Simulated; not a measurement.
# A self-consistent single point of RbNa₂NiO₂ (I4/mmm, 6 atoms in the cell) with the unnamed code

Computed with LDA (PW92), PAW files made with PBE (plane waves; the unnamed code).

Input as run:

Unnamed-code input:
```yaml
crystal:
  lattice:
    - [-2.34684600, 2.34684600, 4.90383300]
    - [2.34684600, -2.34684600, 4.90383300]
    - [2.34684600, 2.34684600, -4.90383300]
  atoms:
    - { symbol: Rb, position: [0.00000000, 0.00000000, 0.00000000] }
    - { symbol: Na, position: [0.25000000, 0.75000000, 0.50000000] }
    - { symbol: Na, position: [0.75000000, 0.25000000, 0.50000000] }
    - { symbol: Ni, position: [0.50000000, 0.50000000, 0.00000000], spin: 2.0 }
    - { symbol: O, position: [0.68288000, 0.68288000, 0.00000000] }
    - { symbol: O, position: [0.31712000, 0.31712000, 0.00000000] }
basis:
  ecutwfc: 420.0 eV
kpoints:
  mp_grid: { grid: [5, 5, 5] }
hamiltonian:
  xc: lda
  pseudopotentials: { paw: { folder: ./paw }, kind: paw }
magnetization:
  spin_polarized: true
scf:
  occupations: { method: fermi_dirac, width: 0.1 eV }
output:
  forces: true
  eigenvalues: true
  stress: true
```

Output, abridged:

```
Pseudopotentials: kind: paw
Pseudopotential: Rb, paw, valence charge 9
Pseudopotential: Na, paw, valence charge 9
Pseudopotential: Ni, paw, valence charge 18
Pseudopotential: O, paw, valence charge 6
Crystal: 6 atoms, lattice volume = 108.035 Å³
Basis set: ecut = 420 eV, 2097 PW (Γ)
Bands: 36, of which v1, the nominal top of the filled ones, is band 29 counted from 1 (28 counted from 0)
Symmetry: 16 space group operations
Space group: I4/mmm (ITA 139), of the structure as read, at distance tolerance 4.8e-5 Å
Magnetic group: BNS 139.531 (UNI 1191), of the structure as read, at distance tolerance 4.8e-5 Å
k-points: 18 of 125
PAW frozen core: Rb, regenerated for the run's functional, and the local potential with it
PAW frozen core: Na, regenerated for the run's functional, and the local potential with it
PAW frozen core: Ni, regenerated for the run's functional, and the local potential with it
PAW frozen core: O, regenerated for the run's functional, and the local potential with it
Initial density: superposition of atomic densities (chi_scale 0.1, normalization cell, long waves kept (reshape's long-wave potential 0.01 eV rms))
Starting moments: Σ|m| = 2 μB on 1 of 6 sites
Initial wavefunctions: pseudopotential atomic-orbital guess
Eigensolver: davidson
Functional: x = slater, c = lda
SCF iter   1: F=—  HF=-12990.396841 eV  |F-HF|=—  |Δ(HF+E_count)|=         —  Δρ=9.97e-2 (↑6.49e-2 ↓9.97e-2)  dr2=1.56e1  dr2_m=3.01e0  M=0.941 μB ∫|m|=1.062 μB  β_m=0.30  ethr=3.10e-3  ⟨swp⟩=6.4  Hψ=5299  notcnv=0
Mixer restart at iter 1: flushing history
all-band conjugate gradients solve this SCF's bands
preconditioner: auto → Kerker (q_TF=auto, 2.453 Å⁻¹)
spin=Collinear: Kerker preconditioning applied to the charge; magnetization (m = ρ↑ − ρ↓) channel mixes plain (no charge-response kernel on spin).
SCF iter   2: F=—  HF=-12988.985033 eV  |F-HF|=—  |Δ(HF+E_count)|=    1.41e0  Δρ=4.13e-2 (↑3.77e-2 ↓4.13e-2)  dr2=1.56e0  dr2_m=1.08e0  M=0.998 μB ∫|m|=1.166 μB  β_m=0.39  ethr=3.10e-3  ⟨swp⟩=3.0  Hψ=2604  notcnv=0  defer=13
SCF iter   3: F=—  HF=-12988.974704 eV  |F-HF|=—  |Δ(HF+E_count)|=   1.03e-2  Δρ=2.94e-2 (↑1.26e-2 ↓2.94e-2)  dr2=6.44e-1  dr2_m=3.38e-1  M=0.998 μB ∫|m|=1.161 μB  β_m=0.51  ethr=2.74e-3  ⟨swp⟩=3.0  Hψ=2417  notcnv=0  defer=25
SCF iter   4: F=—  HF=-12989.257173 eV  |F-HF|=—  |Δ(HF+E_count)|=   2.82e-1  Δρ=1.37e-2 (↑1.37e-2 ↓6.04e-3)  dr2=1.71e-1  dr2_m=2.90e-2  M=0.998 μB ∫|m|=1.175 μB  β_m=0.49  ethr=1.13e-3  ⟨swp⟩=2.5  Hψ=2709  notcnv=0  defer=42
SCF iter   5: F=—  HF=-12989.180393 eV  |F-HF|=—  |Δ(HF+E_count)|=         —  Δρ=3.05e-3 (↑3.05e-3 ↓2.81e-3)  dr2=3.82e-2  dr2_m=9.60e-4  M=0.998 μB ∫|m|=1.175 μB  β_m=0.49  ethr=3.00e-4  ⟨swp⟩=2.0  Hψ=2787  notcnv=0  defer=50
Mixer restart at iter 5: flushing history
SCF iter   6: F=—  HF=-12989.180747 eV  |F-HF|=—  |Δ(HF+E_count)|=   3.54e-4  Δρ=2.24e-3 (↑2.24e-3 ↓2.24e-3)  dr2=1.39e-2  dr2_m=2.84e-4  M=0.998 μB ∫|m|=1.178 μB  β_m=0.70  ethr=6.71e-5  ⟨swp⟩=2.0  Hψ=1464  notcnv=0  defer=50
SCF iter   7: F=—  HF=-12989.185562 eV  |F-HF|=—  |Δ(HF+E_count)|=   4.82e-3  Δρ=1.78e-3 (↑1.49e-3 ↓1.78e-3)  dr2=1.21e-2  dr2_m=8.52e-5  M=0.998 μB ∫|m|=1.179 μB  β_m=0.65  ethr=2.44e-5  ⟨swp⟩=2.0  Hψ=2476  notcnv=0  defer=50
SCF iter   8: F=—  HF=-12989.184243 eV  |F-HF|=—  |Δ(HF+E_count)|=   1.32e-3  Δρ=1.13e-3 (↑8.53e-4 ↓1.13e-3)  dr2=2.51e-3  dr2_m=2.66e-5  M=0.998 μB ∫|m|=1.182 μB  β_m=0.67  ethr=2.11e-5  ⟨swp⟩=2.0  Hψ=1786  notcnv=0  defer=51
SCF iter   9: F=—  HF=-12989.184473 eV  |F-HF|=—  |Δ(HF+E_count)|=   2.30e-4  Δρ=5.92e-4 (↑3.08e-4 ↓5.92e-4)  dr2=5.98e-4  dr2_m=2.66e-5  M=0.998 μB ∫|m|=1.182 μB  β_m=0.83  ethr=4.40e-6  ⟨swp⟩=1.8  Hψ=1656  notcnv=0  defer=50
SCF iter  10: F=—  HF=-12989.184503 eV  |F-HF|=—  |Δ(HF+E_count)|=   2.99e-5  Δρ=8.03e-5 (↑8.03e-5 ↓7.28e-5)  dr2=2.26e-5  dr2_m=1.01e-7  M=0.998 μB ∫|m|=1.182 μB  β_m=0.92  ethr=1.05e-6  ⟨swp⟩=2.0  Hψ=1692  notcnv=0  defer=50
SCF iter  11: F=—  HF=-12989.184508 eV  |F-HF|=—  |Δ(HF+E_count)|=   5.46e-6  Δρ=7.09e-5 (↑7.09e-5 ↓6.60e-5)  dr2=1.59e-5  dr2_m=1.47e-8  M=0.998 μB ∫|m|=1.182 μB  β_m=0.96  ethr=3.97e-8  ⟨swp⟩=1.0  Hψ=1296  notcnv=0  defer=50
SCF iter  12: F=—  HF=-12989.184506 eV  |F-HF|=—  |Δ(HF+E_count)|=   2.23e-6  Δρ=1.53e-5 (↑8.24e-6 ↓1.53e-5)  dr2=4.69e-7  dr2_m=3.14e-8  M=0.998 μB ∫|m|=1.182 μB  β_m=0.98  ethr=2.79e-8  ⟨swp⟩=2.0  Hψ=1553  notcnv=0  defer=50
SCF iter  13: F=—  HF=-12989.184506 eV  |F-HF|=—  |Δ(HF+E_count)|=   1.15e-8  Δρ=7.75e-6 (↑6.59e-6 ↓7.75e-6)  dr2=1.33e-7  dr2_m=9.16e-10  M=0.998 μB ∫|m|=1.182 μB  β_m=0.97  ethr=8.22e-10  ⟨swp⟩=2.0  Hψ=1847  notcnv=0  defer=50
SCF iter  14: F=-12989.184506 eV  HF=-12989.184506 eV  |F-HF|=3.00e-8  |Δ(HF+E_count)|=   1.79e-8  Δρ=3.39e-6 (↑2.01e-6 ↓3.39e-6)  dr2=3.54e-8  dr2_m=9.18e-10  M=0.998 μB ∫|m|=1.182 μB  ethr=1.75e-10  ⟨swp⟩=8.3  Hψ=5973  notcnv=0
SCF 1 converged in 14 iterations: F = -12989.184506 eV  dr2 = 3.54e-8
SCF converged after 14 iterations
Magnetization: 0.9980 μB (28.9990 up, 28.0010 down)
Absolute magnetization: 1.1809 μB (∫|ρ↑−ρ↓|, with the PAW one-centre terms)
Spin contamination: 0.0070 ħ² per cell (⟨S²⟩ above its minimum at these occupations)
Per-site moments (μB) at R_I (Å): [(-0.009684199215700759, 1.2829604047919996), (0.0008486066717353661, 1.005437131720327), (0.0008486066717353963, 1.005437131720327), (0.7246151675557378, 0.739870707708), (0.12171611526681436, 0.7398707077080003), [...]
Free energy (F): -12989.184506 eV
Harris-Foulkes:  -12989.184506 eV  (|F-HF|=3.00e-8)
Internal energy: -12989.060632 eV  (E = F + TS)
E sigma→0 (E₀):  -12989.122569 eV
Entropy (-TS):   -0.123874 eV (-20.646 meV/atom)
Fermi energy:    5.982758 eV
--- Per-component energies (eV) ---
  E_band       = -979.577747
  E_kinetic    = 1076.283280
  E_local      = -8676.009130  (includes V_loc(G=0)·N_el)
  E_nonlocal   = 748.859586
  E_hartree    = 3672.756758
  E_xc         = -445.995294
  E_vxc        = -546.873516  (∫ρ·V_xc dr)
  E_paw        = -4969.673446  (= ΣΔE_a)
  E_vpaw       = -927.344841  (= ΣTr[D̂ρ^β])
  E_aug_tail   = 0.002248  (compensation charges beyond the density's cutoff)
  E_ewald      = -4396.465636
  E_core_change = 1.181003  (= ΣΔE_core)
  E_smearing   = -0.123874  (= −TS)
  E_closure    = -0.000000  (closes the sum)
  Σ components = -12989.184506   (vs F -12989.184506, Δ=0.00e0)
--- Forces (eV/Å), atoms counted from 1 ---
  atom   1  Rb     0.00000000     0.00000000     0.00000000
  atom   2  Na     0.00000000    -0.00000000     0.00000000
  atom   3  Na     0.00000000    -0.00000000     0.00000000
  atom   4  Ni     0.00000000     0.00000000     0.00000000
  atom   5  O     -0.00000000     0.00000000    -0.90154806
  atom   6  O      0.00000000    -0.00000000     0.90154806
  max |Σ_I F_I| component: 3.33e-16 eV/Å
--- Stress (GPa, compression-positive) ---
       -4.541633      -0.000000       0.000000
       -0.000000      -4.541633      -0.000000
        0.000000      -0.000000      -9.627270
  P = ⅓ Tr σ = -6.2368 GPa (-62.368 kbar)
  The stress holds the Pulay correction. Without it, at fixed plane waves, as pw.x and ABINIT print it: P = -6.4434 GPa
--- Band table (eV; the first three rows and the last of 36) ---
  k-point 0 ↑: bands = ["-96.7288", "-58.2559", "-57.1823", "-57.1823", "-45.1124", "-45.1050", "-21.7623", "-17.7159", "-17.6959", "-17.6245", "-17.6245", "-17.5635", "-17.5635", "-11.5304", "-11.0465", "-5.9249", "-5.8738", "-5.8738", "0.7825", [...]
  k-point 1 ↑: bands = ["-96.7288", "-58.2559", "-57.1823", "-57.1823", "-45.1111", "-45.1062", "-21.7592", "-17.7118", "-17.6990", "-17.6367", "-17.6003", "-17.5971", "-17.5603", "-11.4782", "-11.0508", "-5.9213", "-5.9145", "-5.9136", "0.8029", [...]
  k-point 2 ↑: bands = ["-96.7288", "-58.2559", "-57.1823", "-57.1823", "-45.1090", "-45.1083", "-21.7545", "-17.7046", "-17.7039", "-17.6570", "-17.6505", "-17.5610", "-17.5551", "-11.3892", "-11.0582", "-5.9958", "-5.9764", "-5.8921", "0.8651", [...]
  k-point 17 ↓: bands = ["-95.8171", "-57.1370", "-56.4218", "-56.4217", "-45.1110", "-45.1050", "-21.7683", "-17.7133", "-17.6975", "-17.6211", "-17.6169", "-17.5722", "-17.5674", "-11.1569", "-10.9905", "-5.9377", "-5.8920", "-5.8869", "1.0654", [...]
```

The run converged in 14 iterations.

The starting cell comes from a database of computed structures (which also holds hypothetical and non-ambient phases and stackings), without a prior relaxation at this level. Its lattice was rescaled by a random factor within 2.5 % of one. With one magnetic atom in the cell only a parallel order is possible. With a pressure of about -6 GPa the cell is away from its equilibrium volume at this level. The unnamed code's pressure includes its estimate of the finite-basis (Pulay) stress.
